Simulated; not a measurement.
Pair distribution function (Ga-N) of GaN (wurtzite), cell Ga48N48, with the crystal as the starting point [in the run: it stayed crystalline; mean temperature 285 K (target 300 K); density 5.88 g/cm³, volume +3 % from the start crystal's; Γ point only, which a denser mesh shifts by 0.2 GPa in pressure and 0.02 eV/Å in forces], from MD at 285 K. The numbers are results of PBE (plane waves, PAW), not measurements. Volume per atom 11.82 Å³, mean pressure -0.1 GPa.

(r (Å), g(r)): (1.22, 0.00); (1.26, 0.00); (1.30, 0.00); (1.34, 0.00); (1.38, 0.00); (1.42, 0.00); (1.46, 0.00); (1.50, 0.00); (1.54, 0.00); (1.58, 0.00); (1.62, 0.00); (1.66, 0.00); (1.70, 0.00); (1.74, 0.00); (1.78, 0.00); (1.82, 0.04); (1.86, 0.77); (1.90, 5.32); (1.94, 13.5); (1.98, 15.6); (2.02, 9.18); (2.06, 3.09); (2.10, 0.70); (2.14, 0.11); (2.18, 0.01); (2.22, 0.00); (2.26, 0.00); (2.30, 0.00); (2.34, 0.00); (2.38, 0.00); (2.42, 0.00); (2.46, 0.00); (2.50, 0.00); (2.54, 0.00); (2.58, 0.00); (2.62, 0.00); (2.66, 0.00); (2.70, 0.00); (2.74, 0.00); (2.78, 0.00); (2.82, 0.00); (2.86, 0.00); (2.90, 0.00); (2.94, 0.00); (2.98, 0.00); (3.02, 0.00); (3.06, 0.03); (3.10, 0.09); (3.14, 0.24); (3.18, 0.49); (3.22, 0.79); (3.26, 0.90); (3.30, 0.83); (3.34, 0.58); (3.38, 0.29); (3.42, 0.12); (3.46, 0.03); (3.50, 0.01); (3.54, 0.04); (3.58, 0.18); (3.62, 0.57); (3.66, 1.65); (3.70, 3.41); (3.74, 5.31); (3.78, 6.41); (3.82, 5.70); (3.86, 3.70); (3.90, 1.78); (3.94, 0.64); (3.98, 0.16); (4.02, 0.04); (4.06, 0.00); (4.10, 0.00); (4.14, 0.00); (4.18, 0.00); (4.22, 0.00); (4.26, 0.00); (4.30, 0.00); (4.34, 0.01); (4.38, 0.05); (4.42, 0.19); (4.46, 0.61); (4.50, 1.33); (4.54, 2.32); (4.58, 2.86); (4.62, 2.70); (4.66, 1.83); (4.70, 0.97); (4.74, 0.40); (4.78, 0.23)

Q: From these data, give where the first shell ends and the number of neighbours in it.

A: g is nil from 2.2 to 3.0 Å, so any cut there serves; 4.0 N round each Ga and 4.0 Ga round each N in the shell, from n = 4πρ∫r²g(r)dr.
